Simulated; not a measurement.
Partial pair distribution functions of a relaxed model of amorphous silicon (Si64), broadened by 0.06 Å; density 2.30 g/cm³. These are PBE, scalar-relativistic without spin-orbit coupling (plane waves to 420 eV, PAW) values and carry that method's errors.

Preparation: random packing, a CHGNet melt and quench, and a DFT relaxation. The hot cell started wider than the set density and was brought back towards it in steps. It is the lowest in DFT energy of 2 quenches. It is a model cell: composition and starting density were chosen by hand, and all elements were melted together. No dispersion term was used. A short ab initio anneal came between quench and relaxation. Its density started from a set value of 2.29 and ended at 2.30 g/cm³. Cooling (nominally 58 K/ps over its main leg) ran many orders faster than in experiment, which tends to leave more defects and strain. One small periodic cell is one sample of the glass; other quenches scatter about these values. Volume and shape were free in the relaxation. On a 2×2×2 Γ-centred mesh force components of up to 0.17 eV/Å stay, since the relaxation ran on one k-point at (1/4, 1/4, 1/4).

```csv
r (Å),g Si-Si
2.10,0.00
2.20,0.31
2.30,3.64
2.40,5.61
2.50,1.52
2.60,0.19
2.70,0.08
2.80,0.08
2.90,0.13
3.00,0.19
3.10,0.27
3.20,0.42
3.30,0.50
3.40,0.74
3.50,1.24
3.60,1.55
3.70,1.76
3.80,1.89
3.90,1.74
4.00,1.62
4.10,1.30
4.20,1.02
4.30,0.97
4.40,0.86
4.50,0.88
4.60,0.78
4.70,0.67
4.80,0.75
4.90,0.74
5.00,0.85
5.10,0.92
5.20,0.94
```

Within 2.68 Å each Si has 3.97 Si neighbours on average.
